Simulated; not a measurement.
Take NbC in the rock salt structure (space group Fm-3m, No. 225; a = 4.482 Å; relaxed with 0.1 eV smearing) as the base. Axes: x, y, z lie along the cube axes.

Calculations: unnamed code, r2SCAN, PAW, cutoff 500 eV, no spin-orbit coupling.

A first run, uniaxial strain ε_xx = −1.95 %, gives secant values C11 ≈ 750 GPa and C12 ≈ 140 GPa from its stress. A second run applies isotropic strain −1.40 %.

Question: What does linear elasticity predict for the bulk modulus −ΔP/(ΔV/V₀) in the second run, and what does the run give?

Answer: Linear elasticity: (C11 + 2 C12)/3 = 340 GPa. The run gives 350 GPa; any difference comes from nonlinear terms at these strains and numerical noise.

Stability against distortions was not tested. The final runs are not spin-polarised.
